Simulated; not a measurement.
Start from SiS2 (space group Ibam, No. 72; a = 6.3657 Å, b = 11.1269 Å, c = 5.5927 Å; made of chains).

The other end (x = 1) is CS₂ (space group Ibam, No. 72; a hypothetical phase, not in the database extracts checked; made of chains): 26.05 Å³/atom, gap 1.74 eV; this end may not be an ambient phase.

Level of theory: PBE, no SOC.

Base values:

Band gap: 3.10 eV

The change: C replaces 25.0 % of the Si, ordered in a cell of 12 atoms (starting symmetry P222) and fully relaxed.

Starting cell:

```yaml
crystal:
  lattice:
    - [0.00000, 0.00000, -5.49262]
    - [-6.25181, 0.00000, 0.00000]
    - [0.00000, 10.92779, 0.00000]
  atoms:
    - { symbol: S, position: [0.50000, 0.68152, 0.39640] }
    - { symbol: S, position: [0.00000, 0.18152, 0.89640] }
    - { symbol: S, position: [0.50000, 0.81848, 0.89640] }
    - { symbol: S, position: [0.00000, 0.31848, 0.39640] }
    - { symbol: S, position: [0.00000, 0.68152, 0.60360] }
    - { symbol: S, position: [0.50000, 0.18152, 0.10360] }
    - { symbol: S, position: [0.00000, 0.81848, 0.10360] }
    - { symbol: S, position: [0.50000, 0.31848, 0.60360] }
    - { symbol: Si, position: [0.25000, 0.00000, 0.00000] }
    - { symbol: C, position: [0.75000, 0.50000, 0.50000] }
    - { symbol: Si, position: [0.75000, 0.00000, 0.00000] }
    - { symbol: Si, position: [0.25000, 0.50000, 0.50000] }
```

Q: What does the calculation give for the mixing energy after the change?

A: The mixing energy comes out as +43 meV/atom (against an end that may be hypothetical).

Q: What happens to the band gap?

A: The band gap decreases by 0.80 eV, from 3.10 eV to 2.30 eV.

These are small ordered cells, not random alloys; other orderings at the same x differ. Whether these cells are dynamically stable was not tested. No dispersion term is included, though the crystal is made of layers, chains or molecules, so its spacings can come out too wide.
